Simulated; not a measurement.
Base system: GeO₂ in the rutile structure (space group P4_2/mnm, No. 136; a = 4.428 Å, c = 2.884 Å). Axes: x, y, z lie along a, b, c of the conventional cell.

Level of theory: PBEsol, PAW, cutoff 420 eV, no spin-orbit coupling.

For the base:

- Valence-band top at Γ: 0.00, -0.82, -0.82 eV
- Electron mass: 0.20 mₑ along c, 0.24 mₑ across (at Γ)
- Pressure: 0.00 GPa
- Gap character: direct at Γ

Now apply this change: the cell is stretched by 4.68 % along y with no lateral relaxation; the atoms relax in the strained cell.

### Question
How does this affect the valence-band top at Γ?

### Answer
The valence-band top at Γ (three highest levels, from the VBM) goes from 0.00, -0.82, -0.82 eV to 0.00, -0.61, -0.84 eV.

### Question
Predict the new energy relative to the base.

### Answer
The energy goes up by 17 meV/atom.

### Question
How does this affect the electron mass?

### Answer
The electron mass becomes 0.24 mₑ along x, 0.21 mₑ along y, 0.19 mₑ along z (at Γ) (base: 0.20 mₑ along c, 0.24 mₑ across (at Γ)).

### Question
Predict the new pressure.

### Answer
The pressure (mean of the normal stresses, compression positive) goes from zero to -8.34 GPa.

### Question
What does the calculation give for the gap character after the change?

### Answer
The gap character stays direct at Γ.

Masses are band curvatures over ±0.01 Å⁻¹ around the edge. No phonon test of stability was made. Labels are those of the standard path for the cell's own space group.
